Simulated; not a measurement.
We consider rock-salt LaN, described by PBE (plane waves, PAW).

Settings: plane-wave cutoff 520 eV, 18×18×18 k mesh, Fermi–Dirac smearing 0.05 eV, scalar-relativistic PAW data made under PBE.

Computed at the level's own relaxed cell.

Question: Estimate the lattice constant a and bulk modulus B0 that the calculation returns.

Answer: 
* **lattice constant a**: 5.311 Å
* **bulk modulus B0**: 122 GPa

Note: the bulk modulus is −V dP/dV from two relaxed cells at ±2 % in volume.

Spin–orbit coupling is not included.

Static lattice: no zero-point or thermal effects.

The program is a first-principles code.
